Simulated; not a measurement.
Surface: rutile SnO2(110), 1x3 cell, 3 trilayers, lowest trilayer fixed; cell 6.8 x 9.7 Å; about 9 Å thick over the host's atoms, 18 atoms held. Method: PBE-D3(BJ) (plane waves to 420 eV, PAW). Sampling: 2x2x1 k points. The slab states were run without spin polarisation. No spin-orbit coupling. Results hold for this slab, coverage and mesh. Energies are static: no zero-point or thermal part. Each state was relaxed from one prepared geometry.

One SiCl4 a cell is brought to rutile SnO2(110). Relaxed result near the molecule:

```
atom    x (Å)  y (Å)   z (Å)
------  -----  -----  ------
O(18)   0.038  3.232  10.432
Sn(19)  3.383  3.232   9.101
Si(a0)  4.477  3.229  13.271
Cl(a1)  2.836  3.252  11.976
Cl(a2)  5.523  1.531  12.964
Cl(a3)  3.656  3.231  15.134
Cl(a4)  5.564  4.904  12.982
```

Q: What is the energy change on arrival against the free SiCl4 and the slab before, and how much of it is dispersion?

A: -0.74 eV (negative: bound); the D3 term gives -0.62 eV of it. Bonds to the surface: Sn(19)-Cl(a1) 2.93 Å. The molecule stays intact on arrival: Si keeps all four of its Cl atoms.
